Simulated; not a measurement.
Input and output of a self-consistent single point for YMg₂ (P6_3/mmc, 6 atoms in the cell) (unnamed code).

Computed with LDA (PW92) with spin-orbit coupling, PAW files made with PBE (plane waves; the unnamed code).

```
CELL_PARAMETERS angstrom
      3.33219     0.00000     0.00000
     -1.66610     2.88576     0.00000
      0.00000     0.00000    16.70916
ATOMIC_POSITIONS crystal
  Y  0.33333 0.66667 0.25000
  Y  0.66667 0.33333 0.75000
  Mg 0.66667 0.33333 0.42109
  Mg 0.33333 0.66667 0.57891
  Mg 0.33333 0.66667 0.92109
  Mg 0.66667 0.33333 0.07891
```

Reference input (self-consistent single point, DFT, LDA (PW92), plane waves, PAW files made with PBE): basis.ecutwfc = 420 eV; kpoints.mp_grid.grid = 8 8 2; hamiltonian.xc = lda; hamiltonian.pseudopotentials = {kind: paw} (the program's default PAW files); scf.occupations.method = fermi_dirac; scf.occupations.width = 0.1 eV. This run's input differs from it in these lines:

Unnamed-code input:
```diff
@@ -21,3 +21,6 @@
     paw: { folder: ./paw }
-    kind: paw
+    kind: paw_fr
+magnetization:
+  noncollinear: true
+  spin_orbit: true
 scf:
```

The program printed (abridged):

```
SCF iter   1: F=—  HF=-15101.899280 eV  |F-HF|=—  |Δ(HF+E_count)|=         —  Δρ=3.96e-2  dr2=3.12e1  dr2_m=0.00e0 (ungated)  ethr=3.10e-3  |M|=0.00e0 ∫|m|=0.00e0 μB  |m|>n=0.0e0 m-floor=0.0e0 τ_xc=0.0e0  β_m=0.30  ⟨swp⟩=8.8  Hψ=3623  notcnv=0
all-band conjugate gradients solve this SCF's bands
preconditioner: auto → Kerker (q_TF=auto, 2.328 Å⁻¹)
spin=Noncollinear: Kerker preconditioning applied to the charge; magnetization (m_x, m_y, m_z) channels mix plain (no charge-response kernel on spin).
   [... lines left out ...]
SCF iter   7: F=—  HF=-15098.916586 eV  |F-HF|=—  |Δ(HF+E_count)|=   8.06e-5  Δρ=2.59e-5  dr2=2.33e-6  dr2_m=0.00e0 (ungated)  ethr=3.71e-8  |M|=0.00e0 ∫|m|=0.00e0 μB  |m|>n=0.0e0 m-floor=0.0e0 τ_xc=0.0e0  β_m=0.97  ⟨swp⟩=2.0  Hψ=1079  notcnv=0  defer=2
SCF iter   8: F=-15098.916586 eV  HF=-15098.916586 eV  |F-HF|=3.37e-8  |Δ(HF+E_count)|=   2.36e-7  Δρ=5.23e-6  dr2=6.98e-8  dr2_m=0.00e0 (ungated)  ethr=1.61e-10  |M|=0.00e0 ∫|m|=0.00e0 μB  |m|>n=0.0e0 m-floor=0.0e0 τ_xc=0.0e0  ⟨swp⟩=5.8  Hψ=3418  notcnv=0
SCF 1 converged in 8 iterations: F = -15098.916586 eV  dr2 = 6.98e-8
Magnetization: |M| = 0.0000 μB,  M = (+0.0000, +0.0000, +0.0000) μB
Absolute magnetization: 0.0000 μB (∫|m|)
  site 0: m = (+0.0000, +0.0000, +0.0000) μB, |m| = 0.0000 μB  (R = 1.37 Å)
  site 1: m = (+0.0000, +0.0000, +0.0000) μB, |m| = 0.0000 μB  (R = 1.37 Å)
  site 2: m = (+0.0000, +0.0000, +0.0000) μB, |m| = 0.0000 μB  (R = 1.35 Å)
  site 3: m = (+0.0000, +0.0000, +0.0000) μB, |m| = 0.0000 μB  (R = 1.35 Å)
  site 4: m = (+0.0000, +0.0000, +0.0000) μB, |m| = 0.0000 μB  (R = 1.35 Å)
  site 5: m = (+0.0000, +0.0000, +0.0000) μB, |m| = 0.0000 μB  (R = 1.35 Å)
Free energy (F): -15098.916586 eV
Internal energy: -15098.701193 eV  (E = F + TS)
E sigma→0 (E₀):  -15098.808889 eV
Entropy (-TS):   -0.215393 eV (-35.899 meV/atom)
Fermi energy:    6.646928 eV
   [... lines left out ...]
  atom   6  Mg     0.00000000     0.00000000     0.02068338
--- Stress (GPa, compression-positive) ---
       -2.011859       0.000000       0.000000
        0.000000      -2.011859       0.000000
        0.000000       0.000000      -3.877271
  P = ⅓ Tr σ = -2.6337 GPa (-26.337 kbar)
  The stress holds the Pulay correction. Without it, at fixed plane waves, as pw.x and ABINIT print it: P = -2.6407 GPa
```

The run converged in 8 iterations. Against the reference run the pressure stays at -2.63 GPa and the largest force hardly changes (0.020 to 0.021 eV/Å).

The starting cell comes from a database of computed structures, without a prior relaxation at this level. It is a hypothetical close-packed stacking of Y and Mg layers, not the C14 Laves phase that YMg₂ is known to form, which has the same space group. The unnamed code's pressure includes its estimate of the finite-basis (Pulay) stress.
